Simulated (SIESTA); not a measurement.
**How far to go with the SCF threshold: C (P3m1, 4 atoms in the cell)**

```
C
1.0
    1.23369    -2.13681     0.00000
    1.23369     2.13681     0.00000
    0.00000     0.00000     6.73013
C
4
Direct
  0.00000   0.00000   0.25743
  0.00000   0.00000   0.75000
  0.33333   0.66667   0.25000
  0.66667   0.33333   0.75000
```

Method: GGA PBEsol, numerical atomic orbitals DZP, PseudoDojo PBEsol standard norm-conserving potentials (rewritten from UPF to PSML) (SIESTA).

Base settings: XC.functional = GGA; XC.authors = PBEsol; potentials = PseudoDojo PBEsol standard; PAO.BasisSize = DZP; PAO.EnergyShift = 0.01 Ry; MeshCutoff = 400 Ry; kgrid.MonkhorstPack = 7 7 3; OccupationFunction = MP; OccupationMPOrder = 0; ElectronicTemperature = 0.1 eV.

In this ladder: SCF.DM.Tolerance = default; SCF.DM.Converge = false; SCF.H.Converge = false; SCF.FreeE.Converge = true.

The mesh stays at the base's, so the ladder's end is converged at best in this setting alone.

Only quantities that move along the ladder and can be compared are tabulated.

The starting cell has typed, rounded lattice constants, without a prior relaxation at this level. Its lattice was rescaled by up to half a per cent. One atom was moved a little off its site on purpose. Values carry the incompleteness of an atom-centred basis. In the base run, with a pressure of about 7 GPa the cell is away from its equilibrium volume at this level.

| SCF.FreeE.Tolerance | pressure (GPa) |
|---|---|
| 1.0E-01 eV | 6.87 |
| 1.0E-02 eV | 6.87 |
| 1.0E-03 eV | 6.87 |
| 1.0E-04 eV | 6.87 |
| 1.0E-05 eV | 6.96 |
| 1.0E-06 eV | 6.95 |
| 1.0E-07 eV | 6.95 |
| 1.0E-08 eV | 6.95 |
| 1.0E-10 eV | 6.95 |
| 1.0E-12 eV | 6.95 |

Coarsest SCF.FreeE.Tolerance that holds the pressure within 0.05 GPa of the last step, with all finer ones: 1.0E-05 eV; the step before is off by 0.08 GPa.
